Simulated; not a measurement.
# Au: response to strain

Start from Au in the fcc (Cu type) structure (space group Fm-3m, No. 225; a = 4.083 Å; relaxed with 0.1 eV smearing). Axes: x, y, z lie along the cube axes.

Strains are applied to the cell and any free atomic positions relax; under biaxial strain the out-of-plane vector relaxes too.

Computed with PBEsol (PAW; 420 eV plane waves; scalar-relativistic without spin-orbit coupling).

| change | ratio −ε⊥/ε∥ | shortest interatomic distance |
|---|---|---|
| base | – | 2.887 Å |
| biaxial strain −2.50 %, plane normal [111], relaxed out of plane | 1.43 | 2.815 Å |
| biaxial strain −2.08 %, plane normal [111], relaxed out of plane | 1.41 | 2.827 Å |
| biaxial strain −1.67 %, plane normal [111], relaxed out of plane | 1.38 | 2.839 Å |
| biaxial strain −1.25 %, plane normal [111], relaxed out of plane | 1.35 | 2.851 Å |
| biaxial strain −0.42 %, plane normal [111], relaxed out of plane | – | 2.875 Å |
| biaxial strain +0.42 %, plane normal [111], relaxed out of plane | – | 2.881 Å |
| biaxial strain +0.83 %, plane normal [111], relaxed out of plane | ___ | 2.874 Å |
| biaxial strain +2.08 %, plane normal [111], relaxed out of plane | ___ | 2.854 Å |
| biaxial strain +2.50 %, plane normal [111], relaxed out of plane | 1.34 | 2.848 Å |

Problem. Complete the table.

Solution. 
- biaxial strain +0.83 %, plane normal [111], relaxed out of plane, ratio −ε⊥/ε∥: 1.31
- biaxial strain +2.08 %, plane normal [111], relaxed out of plane, ratio −ε⊥/ε∥: 1.33

No phonon test of stability was made.
